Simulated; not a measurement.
# A concerted move at interstitial H in amorphous Al32O48 (a melt-quenched model of 80 atoms), charge state -1

Defect migration in amorphous Al32O48 (a melt-quenched model of 80 atoms): interstitial H, charge state -1. Computed with PBE, PAW (plane waves to 420 eV).

Cell of 80 host sites held at the glass model's own volume; the Γ point alone; Fermi-Dirac width 0.01 eV, spin-restricted; finite-size errors left in. Static, classical nuclei. This is one neighbourhood of one small, fast-quenched model, and the added charge may sit on a native defect of the glass. The charge state is imposed; whether it is stable for some Fermi level was not computed. Sites that were not tried may lie lower.

Barriers: single points on a 2×2×2 k-point mesh shifted by half a step at the bands' geometries (they differ from the bands' own by up to 0.31 eV, and are uncertain by about as much).

| Route | Start site over the lowest site run (eV) | Hop of the O that travels most (Å) | Forward barrier (eV) | Backward barrier (eV) | Neighbours of that O at the start | Neighbours of that O at the saddle | Saddle order | Forward, on the band's own sampling (eV) |
|---|---|---|---|---|---|---|---|---|
| a concerted move, in which O travels most | 0.00 | 1.29 | 0.61 | 0.45 | Al at 1.80, Al at 1.81; H at 1.63 Å | 2 Al at 1.84; H at 2.33 Å | not checked | 0.31 |

Paths come from CI-NEB runs.  

The whole set of runs took around 0.9 core-hours (rough).
